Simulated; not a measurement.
A structure of Al 3C slid on a slip plane off equilibrium:

```
CELL_PARAMETERS angstrom
      2.85810     0.00000     0.00000
     -1.42905     2.47518     0.00000
      0.00000     0.66005    21.00264
ATOMIC_POSITIONS crystal
  Al 0.00000 0.00000 0.00000
  Al 0.31852 0.63704 0.11111
  Al 0.63704 0.27408 0.22222
  Al 0.95556 0.91111 0.33333
  Al 0.27407 0.54815 0.44444
  Al 0.59259 0.18519 0.55556
  Al 0.91111 0.82222 0.66667
  Al 0.22963 0.45926 0.77778
  Al 0.54815 0.09630 0.88889
```

The numbers are results of PBE (plane waves to 420 eV, PAW), not measurements. Scalar-relativistic, without spin–orbit coupling. Its k-point mesh 21×21×3, Fermi–Dirac width 0.05 eV.

Q: What forces act on the atoms (eV/Å, in the order given)?

A: 
```json
[
 {"atom": "Al1", "Fx": "0.000", "Fy": "-0.080", "Fz": "0.194"},
 {"atom": "Al2", "Fx": "0.000", "Fy": "-0.033", "Fz": "0.012"},
 {"atom": "Al3", "Fx": "0.000", "Fy": "0.008", "Fz": "-0.006"},
 {"atom": "Al4", "Fx": "0.000", "Fy": "0.001", "Fz": "0.000"},
 {"atom": "Al5", "Fx": "0.000", "Fy": "0.000", "Fz": "0.000"},
 {"atom": "Al6", "Fx": "0.000", "Fy": "-0.001", "Fz": "0.000"},
 {"atom": "Al7", "Fx": "0.000", "Fy": "-0.008", "Fz": "0.006"},
 {"atom": "Al8", "Fx": "0.000", "Fy": "0.033", "Fz": "-0.012"},
 {"atom": "Al9", "Fx": "0.000", "Fy": "0.080", "Fz": "-0.194"}
]
```
